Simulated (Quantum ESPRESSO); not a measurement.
**Relaxation of the atoms of GePt (P1, 8 atoms in the cell) at several settings**

```yaml
crystal:
  lattice:
    - [5.75601, 0.00000, 0.00000]
    - [0.00000, 3.73003, 0.00000]
    - [0.00000, 0.00000, 6.11156]
  atoms:
    - { symbol: Ge, position: [0.81483, 0.75440, 0.58653] }
    - { symbol: Ge, position: [0.18524, 0.24283, 0.41238] }
    - { symbol: Ge, position: [0.68725, 0.24638, 0.08808] }
    - { symbol: Ge, position: [0.31172, 0.75501, 0.91140] }
    - { symbol: Pt, position: [0.00689, 0.75009, 0.19136] }
    - { symbol: Pt, position: [0.99311, 0.25495, 0.80657] }
    - { symbol: Pt, position: [0.49659, 0.24815, 0.69268] }
    - { symbol: Pt, position: [0.50436, 0.74819, 0.31099] }
```

Base: LDA (PZ), PSlibrary PAW (LDA) pseudopotentials (Quantum ESPRESSO 7.5). Its settings: ecutwfc = 45 Ry; ecutrho = 450 Ry; occupations = smearing; smearing = marzari-vanderbilt; degauss = 0.0147 Ry; potentials = {Ge: Ge.pz-n-kjpaw_psl.1.0.0.UPF, Pt: Pt.pz-n-kjpaw_psl.1.0.0.UPF}; K_POINTS = automatic 3 5 3 0 0 0; conv_thr = 1e-10 Ry. Starting volume 16.40 Å³ per atom.

Each line gives the change from the base single point and the result:

- atoms moved at random; calculation: scf → relax; tprnfor: true → default; tstress: true → default; forc_conv_thr: default → 0.0039 Ry/bohr: largest force (vector length) 0.074 eV/Å; relaxation steps 7; free energy against the base single point -2.8 meV/atom.
- atoms moved at random; calculation: scf → relax; tprnfor: true → default; tstress: true → default; forc_conv_thr: default → 0.0012 Ry/bohr: largest force (vector length) 0.035 eV/Å; relaxation steps 10; free energy against the base single point -3.1 meV/atom.

The starting cell comes from a database of computed structures (which also holds hypothetical and non-ambient phases and stackings), without a prior relaxation at this level. Its atoms were displaced at random from the sites of space group no. 62. Spin polarisation is off. Without a gap this mesh is coarse (it stands for a supercell whose shortest vector is 17 Å).

Left out of this page: 1 run of the series stopped by limits of time or memory.
